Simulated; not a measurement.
# TiAu₄ (space group I4/m, No. 87; a cell from a computed database, its experimental status unchecked)

```cif
data_Au8Ti2
_chemical_formula_sum 'Ti2 Au8'
_space_group_name_H-M_alt 'I4/m'
_space_group_IT_number 87
_space_group_name_Hall '-I 4'
_cell_length_a 6.45919
_cell_length_b 6.45919
_cell_length_c 3.96001
_cell_angle_alpha 90.000
_cell_angle_beta 90.000
_cell_angle_gamma 90.000
loop_
_atom_site_label
_atom_site_type_symbol
_atom_site_symmetry_multiplicity
_atom_site_Wyckoff_symbol
_atom_site_fract_x
_atom_site_fract_y
_atom_site_fract_z
_atom_site_occupancy
Ti1 Ti 2 a 0.00000 0.00000 0.00000 1
Au1 Au 8 h 0.39470 0.20585 0.00000 1
```
(The calculation used a cell of 5 atoms; values per cell refer to that cell.)

Method: PBEsol (PAW, no spin-orbit coupling). k-mesh 14×14×14 (Γ-centred); smearing 0.05 eV (Fermi–Dirac).

- Volume per atom = 16.52 Å³
- Density = 16.80 g/cm³
- Band gap = zero
- Total energy = -10900.790 eV/atom (σ→0; compares only within this code and set-up)

No phonon test of stability was made. All final runs are without spin polarisation. TiAu4 has a high density of states at the Fermi level and may be magnetic at this level.
